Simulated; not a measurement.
A run: TaS2 with a change (isotropic strain −0.56 %); PBEsol-D3(BJ) (PAW, without spin-orbit coupling).

Input:

Input:
```yaml
crystal:
  lattice:
    - [3.2590036901, 0, 0]
    - [-1.629501845, 2.8223799867, 0]
    - [0, 0, 5.5559625859]
  atoms:
    - { symbol: Ta, position: [0, 0, 0] }
    - { symbol: S, position: [0.3333333333, 0.6666666667, 0.2771785611] }
    - { symbol: S, position: [0.6666666667, 0.3333333333, 0.7228214389] }
basis: { ecutwfc: 420, ecutrho_ratio: 4, xc_grid: 2, fft_grid_basis: typed }
kpoints: { mp_grid: { grid: [20, 20, 11] } }
hamiltonian:
  xc: pbesol
  dispersion: d3bj
  pseudopotentials: { kind: paw }
scf: { occupations: { method: fermi_dirac, width: 0.1 }, convergence: { dr2_threshold: 0.0000000003 } }
relax: { f_tol: 0.005, max_steps: 50 }
output: { forces: true, stress: true }
checkpoint: { write: state.ck, write_every: 1000 }
```

Output (explanatory and most iteration lines left out):

```
Relaxation: its limit of steps is 50 (relax.max_steps)
Pseudopotential: Ta, paw, valence charge 13
Pseudopotential: S, paw, valence charge 6
Crystal: 3 atoms, lattice volume = 51.105 Å³
Basis set: ecut = 420 eV, 1015 PW (Γ), exchange–correlation on 48×48×80 points (8 copies of the dense FFT grid, shifted against one another)
Bands: 17, of which v1, the nominal top of the filled ones, is band 13 counted from 1 (12 counted from 0)
Symmetry: 12 space group operations
Space group: P-3m1 (ITA 164), of the structure as read, at distance tolerance 3.7e-5 Å
k-points: 429 of 4400
Functional: x = pbesol(κ = 0.804, μ = 0.12345679012345678), c = pbesol(β = 0.046)
SCF iter   1: F=—  HF=-11580.797884 eV  |F-HF|=—  |Δ(HF+E_count)|=         —  Δρ=6.55e-3  dr2=2.99e-2  ethr=1.77e-3  ⟨swp⟩=5.1  Hψ=39745  notcnv=0
SCF iter   2: F=—  HF=-11580.791304 eV  |F-HF|=—  |Δ(HF+E_count)|=   6.58e-3  Δρ=2.74e-3  dr2=4.63e-3  ethr=1.20e-4  ⟨swp⟩=1.0  Hψ=10725  notcnv=0
SCF 1 converged in 8 iterations: F = -11580.790302 eV  dr2 = 2.32e-10
relax step   1: F+E_penalty+E_count = -11580.79030246 eV  Δ(F+E_penalty+E_count) = +0.000e0 eV  max|allowed force component| = 2.683e-1 eV/Å  Δτ_max = 0.0000 Å  (8 SCF iters, accepted)
Crystal: 3 atoms, lattice volume = 51.105 Å³
SCF iter   1: F=—  HF=-11580.793323 eV  |F-HF|=—  |Δ(HF+E_count)|=         —  Δρ=1.23e-3  dr2=6.14e-4  ethr=2.38e-6  ⟨swp⟩=2.4  Hψ=30201  notcnv=0
SCF iter   2: F=—  HF=-11580.793204 eV  |F-HF|=—  |Δ(HF+E_count)|=   1.18e-4  Δρ=7.08e-4  dr2=2.21e-4  ethr=2.38e-6  ⟨swp⟩=1.0  Hψ=7293  notcnv=0
SCF 2 converged in 8 iterations: F = -11580.793114 eV  dr2 = 1.79e-10
relax step   2: F+E_penalty+E_count = -11580.79311389 eV  Δ(F+E_penalty+E_count) = -2.811e-3 eV  max|allowed force component| = 1.420e-1 eV/Å  Δτ_max = 0.0227 Å  (8 SCF iters, accepted)
Crystal: 3 atoms, lattice volume = 51.105 Å³
SCF iter   1: F=—  HF=-11580.794280 eV  |F-HF|=—  |Δ(HF+E_count)|=         —  Δρ=4.34e-4  dr2=7.59e-5  ethr=3.04e-6  ⟨swp⟩=3.6  Hψ=24439  notcnv=0
SCF iter   2: F=—  HF=-11580.794253 eV  |F-HF|=—  |Δ(HF+E_count)|=   2.68e-5  Δρ=2.53e-4  dr2=2.85e-5  ethr=3.04e-7  ⟨swp⟩=1.0  Hψ=10725  notcnv=0
SCF 3 converged in 7 iterations: F = -11580.794245 eV  dr2 = 5.41e-11
relax step   3: F+E_penalty+E_count = -11580.79424484 eV  Δ(F+E_penalty+E_count) = -1.131e-3 eV  max|allowed force component| = 5.937e-4 eV/Å  Δτ_max = 0.0080 Å  (7 SCF iters, accepted)
SCF converged after 7 iterations
Free energy (F): -11580.794245 eV
Internal energy: -11580.753266 eV  (E = F + TS)
E sigma→0 (E₀):  -11580.773755 eV
Entropy (-TS):   -0.040979 eV (-13.660 meV/atom)
Fermi energy:    12.311078 eV
  E_disp       = -1.271311  (pairwise vdW)
--- Forces (eV/Å), atoms counted from 1 ---
  atom   1  Ta     0.00000000     0.00000000     0.00000000
  atom   2  S      0.00000000    -0.00000000     0.00059369
  atom   3  S     -0.00000000     0.00000000    -0.00059369
--- Stress (GPa, compression-positive) ---
        1.498820      -0.000000      -0.000000
       -0.000000       1.498820      -0.000000
       -0.000000      -0.000000       0.792152
  P = ⅓ Tr σ = 1.2633 GPa (12.633 kbar)
--- Relaxed structure (3 steps of the walk, 3 accepted, 0 SCFs on fresh bases) ---
  atoms:
    - { symbol: Ta, position: [8.322231885924455e-36, 1.7770259814626878e-37, 0.0] }
    - { symbol: S, position: [0.3333333333333333, 0.6666666666666666, 0.27982753933407245] }
    - { symbol: S, position: [0.6666666666666666, 0.3333333333333333, 0.7201724606659277] }
```

No phonon test of stability was made. The three-atom cell holds the undistorted 1T phase and leaves no room for the charge-density-wave superstructure that real 1T-TaS$_{2}$ forms at low temperature. The strained cell was held fixed while the atoms relaxed. All final runs are without spin polarisation. The cell was made from TaS$_{2}$ in the CdI2 type structure (space group P-3m1, No. 164; layered, stacked along the Cartesian z axis) by this change: isotropic strain −0.56 %.
